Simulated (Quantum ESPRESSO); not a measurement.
A self-consistent single point of Mg₆NbCu (Amm2, 8 atoms in the cell) with Quantum ESPRESSO.

Level of theory: PBEsol, SSSP 1.1.2 efficiency (PBE) pseudopotentials (plane waves; Quantum ESPRESSO).

```
CELL_PARAMETERS angstrom
      4.81644     0.00000     0.00000
      0.00000     2.98699     5.47439
      0.00000    -2.98699     5.47439
ATOMIC_POSITIONS crystal
  Mg 0.50000 0.67540 0.17480
  Mg 0.50000 0.17480 0.67540
  Mg 0.00000 0.82966 0.33688
  Mg 0.00000 0.33688 0.82966
  Mg 0.00000 0.31509 0.31509
  Mg 0.00000 0.82715 0.82715
  Nb 0.50000 0.67680 0.67680
  Cu 0.50000 0.16422 0.16422
```

Reference input (self-consistent single point, DFT, PBEsol, plane waves, SSSP 1.1.2 efficiency (PBE) pseudopotentials): ecutwfc = 50 Ry; ecutrho = 400 Ry; occupations = smearing; smearing = mp; degauss = 0.0036749 Ry; input_dft = pbesol; K_POINTS = automatic 4 4 4 0 0 0; conv_thr = 1e-11 Ry. This run's input differs from it in these lines:

```diff
@@ -18,2 +18,3 @@
    degauss = 0.0036749,
+   nbnd = 23,
    input_dft = 'pbesol',
```

The program printed (abridged):

```
     Self-consistent Calculation

     iteration #  1     ecut=    50.00 Ry     beta= 0.70

---- Real-time Memory Report at c_bands before calling an iterative solver
           509 MiB given to the printing process from OS
           138 MiB allocation reported by mallinfo(arena+hblkhd)
------------------

     total energy              =    -928.35777604 Ry
     estimated scf accuracy    <       2.35012963 Ry

     iteration #  2     ecut=    50.00 Ry     beta= 0.70

---- Real-time Memory Report at c_bands before calling an iterative solver
           590 MiB given to the printing process from OS
   [... lines left out ...]

---- Real-time Memory Report at c_bands before calling an iterative solver
           617 MiB given to the printing process from OS
           203 MiB allocation reported by mallinfo(arena+hblkhd)
------------------

     total energy              =    -929.87675969 Ry
     estimated scf accuracy    <          1.1E-11 Ry

     iteration # 40     ecut=    50.00 Ry     beta= 0.70

---- Real-time Memory Report at c_bands before calling an iterative solver
           618 MiB given to the printing process from OS
           203 MiB allocation reported by mallinfo(arena+hblkhd)
------------------
     End of self-consistent calculation

     the Fermi energy is     6.3141 ev

!    total energy              =    -929.87675969 Ry
     estimated scf accuracy    <          8.6E-13 Ry
     smearing contrib. (-TS)   =      -0.00013420 Ry
     internal energy E=F+TS    =    -929.87662549 Ry

      -> PAW hartree energy AE =      74.04964665 Ry
      -> PAW hartree energy PS =     -73.66449920 Ry
      -> PAW xc energy AE      =    -422.79995021 Ry
      -> PAW xc energy PS      =      35.11080384 Ry
      -> total E_H with PAW    =     284.69501033 Ry
      -> total E_XC with PAW   =    -464.18362453 Ry

     convergence has been achieved in  40 iterations

     Forces acting on atoms (cartesian axes, Ry/au):

     atom    1 type  1   force =     0.00000000    0.00085772    0.00043852
   [... lines left out ...]

     Total force =     0.005849     Total SCF correction =     0.000001

          total   stress  (Ry/bohr**3)                   (kbar)     P=      -16.82
  -0.00014271   0.00000000   0.00000000          -20.99        0.00        0.00
   0.00000000  -0.00013245   0.00000000            0.00      -19.48        0.00
   0.00000000   0.00000000  -0.00006793            0.00        0.00       -9.99

   JOB DONE.
```

The run converged in 40 iterations, against 18 for the reference run, which takes 26 bands by default. With 44 electrons, 23 bands are only one more than an insulator would fill, too few for this metal: partly filled states near the Fermi level can be cut off, so this run's forces aren't reliable. On the third Mg, the force along y shrinks from 0.048 to 0.020 eV/Å, though the totals hardly show it. Against the reference run the free energy stays essentially unchanged (within 1 meV/atom), the pressure moves little (-1.67 to -1.68 GPa) and the largest force goes from 0.114 to 0.122 eV/Å. The full log also holds: “c_bands:  5 eigenvalues not converged”. The full log also holds: “c_bands:  2 eigenvalues not converged”.

The starting cell comes from a database of computed structures (which also holds hypothetical and non-ambient phases and stackings), without a prior relaxation at this level. Spin polarisation is off.

Cost on one core of a shared machine: roughly 8 min.
